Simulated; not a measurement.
Consider a (11-20) superlattice of 4 layers of AlN and 2 of ZnO (both in the wurtzite type), in-plane lattice that of ZnO; the cell holds Al8N8Zn4O4.

Level of theory: PBE (plane waves to 420 eV, PAW). Scalar-relativistic, without spin–orbit coupling; PBE gaps are too small against experiment. Its k-point mesh 4×5×3, Fermi–Dirac width 0.01 eV.

### Question
Predict its period and gap.

### Answer
The period is 9.33 Å and the in-plane lattice vector comes out as 5.680 Å. The strain of bulk AlN held on this lattice, in plane and along the normal comes out as +4.77 and +5.49 %, then -2.22 % and the PBE gap of the superlattice over the mesh and listed points off it comes out as 2.35 eV.
